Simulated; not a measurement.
Start of a relaxation of (Si,Ge,C) alloy cell C7Ge2Si7 (diamond start), prepared with a machine-learned potential:

```yaml
crystal:
  lattice:
    - [0.00000, 4.55374, 4.55374]
    - [4.55374, 0.00000, 4.55374]
    - [4.54840, 4.54840, 0.00534]
  atoms:
    - { symbol: C, position: [0.99839, 0.00147, 0.00174] }
    - { symbol: C, position: [0.00818, 0.99877, 0.49427] }
    - { symbol: C, position: [0.99839, 0.49839, 0.00174] }
    - { symbol: Ge, position: [0.00033, 0.50033, 0.49902] }
    - { symbol: C, position: [0.49602, 0.99602, 0.01193] }
    - { symbol: C, position: [0.49877, 0.99877, 0.49427] }
    - { symbol: C, position: [0.50147, 0.49839, 0.00174] }
    - { symbol: C, position: [0.49877, 0.50818, 0.49427] }
    - { symbol: Si, position: [0.12761, 0.12397, 0.12445] }
    - { symbol: Si, position: [0.14137, 0.07495, 0.64231] }
    - { symbol: Si, position: [0.14224, 0.64224, 0.07329] }
    - { symbol: Si, position: [0.14137, 0.64137, 0.64231] }
    - { symbol: Si, position: [0.62397, 0.12397, 0.12445] }
    - { symbol: Ge, position: [0.62418, 0.12418, 0.62746] }
    - { symbol: Si, position: [0.62397, 0.62761, 0.12445] }
    - { symbol: Si, position: [0.57495, 0.64137, 0.64231] }
```

Computed with PBE (plane waves to 420 eV, PAW). Scalar-relativistic, without spin–orbit coupling. Its k-point mesh 4×4×4, Fermi–Dirac width 0.01 eV.

Held fixed: nothing of the cell; free forces relaxed under 0.03 eV/Å.

### Question
What does it relax into, and how much energy is released?

### Answer
The energy falls by 0.335 eV, and the end has space group R3m, which the start had and the run cannot lower.

```yaml
crystal:
  lattice:
    - [0.00000, 4.56987, 4.56987]
    - [4.56987, 0.00000, 4.56987]
    - [4.56548, 4.56548, 0.00439]
  atoms:
    - { symbol: C, position: [0.00076, 0.99886, 0.99962] }
    - { symbol: C, position: [0.01180, 0.99594, 0.49633] }
    - { symbol: C, position: [0.00076, 0.50076, 0.99962] }
    - { symbol: Ge, position: [0.99932, 0.49932, 0.50204] }
    - { symbol: C, position: [0.49669, 0.99669, 0.00994] }
    - { symbol: C, position: [0.49594, 0.99594, 0.49633] }
    - { symbol: C, position: [0.49886, 0.50076, 0.99962] }
    - { symbol: C, position: [0.49594, 0.51180, 0.49633] }
    - { symbol: Si, position: [0.12762, 0.12361, 0.12516] }
    - { symbol: Si, position: [0.13733, 0.08881, 0.63653] }
    - { symbol: Si, position: [0.13667, 0.63667, 0.08998] }
    - { symbol: Si, position: [0.13733, 0.63733, 0.63653] }
    - { symbol: Si, position: [0.62361, 0.12361, 0.12516] }
    - { symbol: Ge, position: [0.62496, 0.12496, 0.62513] }
    - { symbol: Si, position: [0.62361, 0.62762, 0.12516] }
    - { symbol: Si, position: [0.58881, 0.63733, 0.63653] }
```
